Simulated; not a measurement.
Given:

```yaml
crystal:
  lattice:
    - [3.35183, 0.00000, 0.00000]
    - [1.67591, 2.90277, 0.00000]
    - [1.67591, -0.96759, 2.69924]
  atoms:
    - { symbol: Na, position: [0.00000, 0.00000, 0.00000] }
    - { symbol: F, position: [0.00000, 0.50000, 0.50000] }
```

No spin polarisation.

The values are results of PBE, no spin-orbit coupling, not measurements. Settings: 12×12×12 k-points, 0.05 eV Fermi–Dirac smearing.

Q: What is the computed gap character?

A: Direct at Γ.

Q: Estimate the mean in-plane stress (compression positive).

A: -0.7 GPa.

The cells carry an imposed strain or load. Stability against distortions was not tested. The cell was made from NaF in the rock salt structure (space group Fm-3m, No. 225) by this change: biaxial strain +0.83 %, plane normal [111], relaxed out of plane.
